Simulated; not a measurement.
## Br on the 1x1 (10-10) surface of wurtzite ZnO (cut with top plane O + Zn), one in a 1x1 cell, started at the site 'hollow O'

Host crystal: wurtzite ZnO, with a band gap (PBE, scalar-relativistic without spin-orbit coupling).

Level of theory: PBE (plane waves to 420 eV, PAW).

Model: 17-atom slab, 9.4 Å thick at the start under the adsorbate (thin: gaps and levels are the slab's own), 6x4x1 mesh, Fermi-Dirac 0.01 eV, dipole correction, 8 atoms held, the rest relaxed; no symmetry held; spin-polarised, ending with about 0.6 μB a cell, a value that depends on the mesh; orders that need a larger cell were not tried, no spin-orbit, no U, no dispersion correction. The slab shows no gap over 0.04 eV on its mesh. At the end it is bonded to Zn. In PBE it is, or lies within 0.03 eV of, the lowest of the starts that converged.

The adsorption energy against ½ Br2(g) is -0.15 eV and the work function of the top face is 6.93 eV. The change of the step from the bottom to the top vacuum level, against the clean slab is 1.14 eV. The energy released by relaxation is 1.95 eV, the height of the binding atom over the mean of the host atoms within 0.3 Å of the top one is 2.257 Å and the nearest host atoms of the binding atom is Zn at 2.41 Å, O at 3.30 Å, O at 3.56 Å. The largest move of a host atom is 0.46 Å and the note is in the relaxation the adsorbate left its starting site by 2.7 Å. The cost is around 40 core-minutes (rough).

A negative adsorption energy means that the adsorbate is more stable on the surface than in its reference.
